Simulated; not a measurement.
## Alloy series in BN

Consider BN in the zinc blende structure (space group F-43m, No. 216; a = 3.6247 Å).

The other end (x = 1) is GaN in the zinc blende structure (space group F-43m, No. 216): 11.76 Å³/atom, gap 1.54 eV; this end may not be an ambient phase.

Ga replaces a fraction x of B; each row is one arrangement (x, atoms in the cell, starting space group or random), fully relaxed.

All numbers come from PBE/PAW, no spin-orbit coupling.

| Ga fraction x | volume per atom (Å³/atom) |
|---|---|
| 0 | 5.953 |
| 0.333 (P3m1, 6 atoms) | 7.781 |
| 0.667 (Imm2, 6 atoms) | ? |
| 0.75 (Amm2, 8 atoms) | 10.223 |
| 1 | 11.763 |

Problem. Fit V(x) = (1 − x) V(0) + x V(1) − b x(1 − x) with the ends held (b = 0 is Vegard's rule) to the rows shown and predict the withheld row.

Solution. Least squares on the printed values gives b = 0.47 Å³/atom, against 9.828 Å³/atom from the straight line alone (largest residual 0.002 Å³/atom); this predicts 9.723 Å³/atom, and the run gives 9.569 Å³/atom, 0.154 lower.

Each cell is one ordered arrangement of few atoms, which overstates ordering effects compared with a random alloy. Whether these cells are dynamically stable was not tested. This is not the structure that GaN has at room temperature and ambient pressure.
